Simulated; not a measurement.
Start from HfSi (space group Pnma, No. 62; a = 6.900 Å, b = 3.792 Å, c = 5.249 Å). Axes: x, y, z lie along a, b, c of the conventional cell.

Calculations: unnamed code, PBE, PAW, cutoff 420 eV, without spin-orbit coupling, earlier PAW set.

Strains are applied to the cell and any free atomic positions relax; under biaxial strain the out-of-plane vector relaxes too; under stress the whole cell relaxes.

One change was made to it. Results:

```tsv
quantity	base	after
volume per atom	17.17 Å³	17.75 Å³
band gap	zero	zero
```

### Question
Which change produced these results?
A. biaxial strain +2.27 %, plane normal [001], relaxed out of plane
B. isotropic strain +0.20 %
C. biaxial strain −2.01 %, plane normal [001], relaxed out of plane
D. tensor shear ε_xy = −2.27 %
E. uniaxial stress, 5 GPa tension along x

### Answer
A, biaxial strain +2.27 %, plane normal [001], relaxed out of plane. For comparison, the volume per atom in the other runs: isotropic strain +0.20 % gives 17.27 Å³; biaxial strain −2.01 %, plane normal [001], relaxed out of plane gives 16.66 Å³; tensor shear ε_xy = −2.27 % gives 17.16 Å³; uniaxial stress, 5 GPa tension along x gives 17.39 Å³.

Without a gap, meshes like the base's 7×12×9 leave anisotropic stresses uncertain by several tenths of a GPa, and small strain energies with them. With Hf present, leaving out spin-orbit coupling can change the band edges. Beyond what the load breaks, stability against distortions was not tested. The final runs are not spin-polarised.
